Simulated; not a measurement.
# Effect of pressure 9 GPa on PtSe2

Base system: PtSe2 in the CdI2 type structure (space group P-3m1, No. 164; a = 3.7724 Å, c = 4.8183 Å; layered).

Perturbation: a hydrostatic pressure of 9 GPa.

All numbers come from DFT with PBE-D3(BJ), PAW potentials and a 420 eV plane-wave cutoff, without spin-orbit coupling. k-mesh 14×14×10 (Γ-centred); smearing 0.05 eV (Fermi–Dirac).

- Volume per atom: 17.93 Å³ (base 19.79 Å³)
- Density: 10.90 g/cm³ (base 9.87 g/cm³)
- Lattice parameter a: 3.720 Å (base 3.772 Å)
- c/a ratio: 1.207 (base 1.277)
- Enthalpy H = E + PV relative to the base's energy: +1.05 eV/atom
- Band gap: zero (base zero)

Final structure:

```xyz
3
Lattice="3.7198 0.0000 0.0000 -1.8599 3.2214 0.0000 0.0000 0.0000 4.4898" Properties=species:S:1:pos:R:3 pbc="T T T"
Pt     0.0000     0.0000     0.0000
Se     1.8599     1.0738     1.2620
Se     0.0000     2.1476     3.2279
```

Load acts through the strain it causes; cell and atoms are relaxed under it. No phonon test of stability was made. Competing high-pressure phases were not computed. All final runs are without spin polarisation. The zero gap is that of a semimetal, as bulk PtSe2 is known to be: valence and conduction bands overlap in energy both with and without the pressure.
